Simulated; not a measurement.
Consider AgBr in the rock salt structure (space group Fm-3m, No. 225; a = 5.7848 Å).

Structures relaxed with r2SCAN (PAW, no SOC).

Base:

Simulated powder pattern, Mo Kα, λ = 0.71073 Å (kinematic, ideal powder, no thermal factors, no anomalous dispersion; the 14 strongest lines at most, above 2 %, up to 2θ = 40°):

```
2θ (°)  I/Imax (%)    hkl
------  ----------  -----
12.22          4.6  (111)
14.11          100  (200)
20.01           78  (220)
23.51          2.3  (311)
24.57           28  (222)
28.45           14  (400)
31.89           38  (420)
35.03           28  (422)
```

Modification: every Br is replaced by Cl, then cell and atoms are relaxed.

After the change:

Simulated powder pattern, Mo Kα, λ = 0.71073 Å (kinematic, ideal powder, no thermal factors, no anomalous dispersion; the 14 strongest lines at most, above 2 %, up to 2θ = 40°):

| 2θ (°) | I/Imax (%) | hkl |
|---|---|---|
| 12.75 | 50 | (111) |
| 14.73 | 100 | (200) |
| 20.89 | 75 | (220) |
| 24.54 | 27 | (311) |
| 25.65 | 27 | (222) |
| 29.71 | 12 | (400) |
| 32.44 | 11 | (331) |
| 33.31 | 34 | (420) |
| 36.60 | 25 | (422) |
| 38.90 | 7.9 | (511) |

The indices refer to each structure's own conventional cell; one index is shown for lines that coincide.

No phonon test of stability was made.
